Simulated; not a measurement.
Base system: ZnInGaO$_{4}$ (space group R3m, No. 160), an ordered model cell with Ga and Zn in separate layers. In the real crystal (R-3m) they share one site at random.

```xyz
7
Lattice="1.6555 0.9558 8.5874 -1.6555 0.9558 8.5874 0.0000 -1.9116 8.5874" Properties=species:S:1:pos:R:3 pbc="T T T"
In     0.0000     0.0000    25.6832
Ga     0.0000     0.0000     5.4847
Zn     0.0000     0.0000    20.1271
O      0.0000     0.0000     3.5170
O      0.0000     0.0000    22.6441
O      0.0000     0.0000     7.4355
O      0.0000     0.0000    18.1573
```

Cartesian axes are those of the cell as printed.

Level of theory: r2SCAN, PAW, cutoff 500 eV, without spin-orbit coupling, earlier PAW set.

For the base:

| Property | Value |
|---|---|
| Pressure | 0.00 GPa |
| Band gap | 1.77 eV |

One thing is altered: a pure shear with ε_xz = ε_zx = 0.0154, atoms relaxed at fixed cell.

Task: Predict the new pressure and band gap.

Result: The pressure (mean of the normal stresses, compression positive) hardly moves (0.00 GPa against -0.03 GPa); the band gap shrinks by 0.02 eV, from 1.77 eV to 1.75 eV.

Only the altered cell carries an imposed strain. Semilocal Kohn–Sham gaps tend to fall short of experiment. Whether these cells are dynamically stable was not tested.
